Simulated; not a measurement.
(CaO)4/(CdO)6 rock salt (001) superlattice on CdO

A (001) superlattice of 4 layers of CaO and 6 of CdO (both in the rock salt type), in-plane lattice that of CdO; the cell holds Ca4O10Cd6.

These are PBE (plane waves to 420 eV, PAW) values and carry that method's errors. Scalar-relativistic, without spin–orbit coupling; PBE gaps are too small against experiment. Its k-point mesh 9×9×2, Fermi–Dirac width 0.01 eV.

period: 24.01 Å
in-plane lattice vector: 3.371 Å
strain of bulk CaO held on this lattice, in plane and along the normal: -1.32 %, then +0.77 %
PBE gap of the superlattice over the mesh and listed points off it: 0.21 eV

```yaml
crystal:
  lattice:
    - [3.37113, 0.00000, 0.00000]
    - [0.00000, 3.37113, 0.00000]
    - [0.00000, 0.00000, 24.01091]
  atoms:
    - { symbol: Ca, position: [0.00000, 0.00000, 0.99883] }
    - { symbol: O, position: [0.50000, 0.50000, 0.00106] }
    - { symbol: Ca, position: [0.50000, 0.50000, 0.10130] }
    - { symbol: O, position: [0.00000, 0.00000, 0.10109] }
    - { symbol: Ca, position: [0.00000, 0.00000, 0.20251] }
    - { symbol: O, position: [0.50000, 0.50000, 0.20272] }
    - { symbol: Ca, position: [0.50000, 0.50000, 0.30498] }
    - { symbol: O, position: [0.00000, 0.00000, 0.30274] }
    - { symbol: Cd, position: [0.00000, 0.00000, 0.40414] }
    - { symbol: O, position: [0.50000, 0.50000, 0.40402] }
    - { symbol: Cd, position: [0.50000, 0.50000, 0.50303] }
    - { symbol: O, position: [0.00000, 0.00000, 0.50292] }
    - { symbol: Cd, position: [0.00000, 0.00000, 0.60227] }
    - { symbol: O, position: [0.50000, 0.50000, 0.60227] }
    - { symbol: Cd, position: [0.50000, 0.50000, 0.70153] }
    - { symbol: O, position: [0.00000, 0.00000, 0.70154] }
    - { symbol: Cd, position: [0.00000, 0.00000, 0.80078] }
    - { symbol: O, position: [0.50000, 0.50000, 0.80089] }
    - { symbol: Cd, position: [0.50000, 0.50000, 0.89966] }
    - { symbol: O, position: [0.00000, 0.00000, 0.89978] }
```
